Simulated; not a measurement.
HgSe: energy against volume

HgSe (zinc blende, F-43m, 30.664 Å³/atom at rest, cube axes along x, y and z) under an equal strain ε along all three axes. PBE in a plane-wave DFT program (PAW, default set), 420 eV, 13×13×13 Γ-centred mesh, Fermi-Dirac smearing 0.05 eV; ions are relaxed within the symmetry of each cell.

Here V stands for volume and E for E less E0.

```csv
volume (Å³/atom),E less E0 (meV/atom),pressure (GPa)
27.986,?,?
28.861,15.90,3.00
29.305,8.76,2.16
29.753,3.81,1.38
30.206,0.93,0.66
30.664,0.00,0.00
31.126,0.90,-0.61
31.593,3.53,-1.18
32.065,7.77,-1.70
32.541,13.54,-2.17
```

The 9 complete rows are fitted with the third-order Birch-Murnaghan form, a cubic in V^(-2/3), E against V. With u = V^(-2/3) - 0.1021, the rows have u = 0.0041818, 0.0031056, 0.0020469, 0.0010030, -0.0000262, -0.0010388, -0.0020372, -0.0030216, -0.0039901. Least squares gives E = 0.000 + 42.2·u + 879634·u² + 4683872·u³. Residuals (row less fit): -0.002, 0.005, -0.002, -0.002, 0.001, 0.000, 0.005, -0.004, 0.001; standard error 0.004 (degrees of freedom: 5). Its minimum lies at u = -0.0000240, so V0 = (0.1020760)^(-3/2) = 30.66. There d²E/du² = 1759000 and d³E/du³ = 2.810e7, so B0 = (4/9) × 30.66^(-7/3) × 1759000 × 0.160218 = 42.6 GPa (the last factor turns the table's units into GPa).

**Question.** What does the fit predict for E at V = 27.986, and how far is the calculated value from it?

**Answer.** u = 0.0063858, so E = 0.000 + 42.2 × 0.0063858 + 879634 × 0.0063858² + 4683872 × 0.0063858³ = 37.359 meV/atom. The calculation gives 37.30 meV/atom, 0.059 meV/atom below the prediction (0.2 % of the range of E in the table). The row lies outside the fitted rows, so this is an extrapolation. The fitted rows scatter only by rounding.

This level, without spin-orbit coupling, leaves no gap over 0.05 eV at strains (in %) of -3.00, -2.00, -1.50, -1.00, -0.50, 0.00, 0.50, 1.00, 1.50, 2.00, where the mesh may be coarse. Other structures, which can take over under pressure, weren't tried. Rows are the converged runs of the series near zero and its far end; series whose fitted rows scatter by over a few per cent of the range, as at a crossing or softening among them, aren't shown in this form.
